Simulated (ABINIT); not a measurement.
# Pressure against volume in diamond-structure Sn (space group 227) (ABINIT, LDA)

```
CELL_PARAMETERS angstrom
      0.00000     3.11831     3.11831
      3.11831     0.00000     3.11831
      3.11831     3.11831     0.00000
ATOMIC_POSITIONS crystal
  Sn 0.50000 0.50000 0.50000
  Sn 0.75000 0.75000 0.75000
```

Method: LDA (PW92), norm-conserving pseudopotentials (PseudoDojo nc-sr-04 LDA standard) (plane waves; ABINIT 10.0.3). Settings: pseudos = [Sn.upf]; ecut = 94 Ry; ixc = 7; occopt = 3; tsmear = 0.01 eV; ngkpt = 9 9 9; nshiftk = 1; shiftk = 0 0 0; potentials = PseudoDojo nc-sr-04 LDA standard; nband = 19; kptopt = 1; nstep = 100; tolvrs = 1e-10. The cell above is the first row's. The rows scale it uniformly. In all rows fractional positions and the k mesh are held.

```csv
V (Å^3/atom),P (GPa)
30.3220,6.57
30.9812,5.03
31.6404,3.67
32.2996,2.43
32.9587,1.33
33.6179,0.35
34.2771,-0.51
34.9363,-1.24
35.5954,?
```

Fit P of the 8 rows that show it with a cubic. With u = V - 32.6, the rows have u = -2.2780, -1.6188, -0.9596, -0.3004, 0.3587, 1.0179, 1.6771, 2.3363. Least squares gives P = 1.910 - 1.6809·u + 0.15060·u² - 0.00378·u³. Residuals (row less fit): 0.005, -0.012, 0.005, 0.001, 0.004, -0.001, -0.007, 0.003; standard error 0.008 (degrees of freedom: 4). The fitted pressure is zero at V0 = 33.88, where dP/dV = -1.315, so B0 = -V0·dP/dV = 44.5 GPa.

### Question
Predict the withheld P at V = 35.5954 from the fit, and compare with the calculation.

### Answer
u = 2.9954, so P = 1.910 - 1.6809 × 2.9954 + 0.15060 × 2.9954² - 0.00378 × 2.9954³ = -1.875 GPa. The calculation gives -1.92 GPa, 0.045 GPa below the prediction (0.5 % of the range of P in the table). The row lies outside the fitted rows, so this is an extrapolation. From the scatter of the fitted rows alone, a prediction at this place has a standard error of 0.021 GPa, so the miss is 2.1 times that.

Carrying the step between the two nearest rows on in a straight line would have given -1.97, off by 0.05; series whose last step already gives the withheld value aren't shown. The scan was laid around a cell of about the measured size, scaled by a guess for this functional. This is grey tin, the low-temperature phase. The runs keep the symmetry of the cell, so they don't test it for distortions. Cutoffs and mesh are single choices, not tested for convergence of this quantity. Grey tin is a zero-gap semimetal, and these runs leave out spin–orbit coupling. Levels at Γ can cross as the volume changes, and on a mesh that holds Γ this can shift P in a small step. The miss of 0.045 GPa may be such a step of the mesh and not the true curvature of P(V).
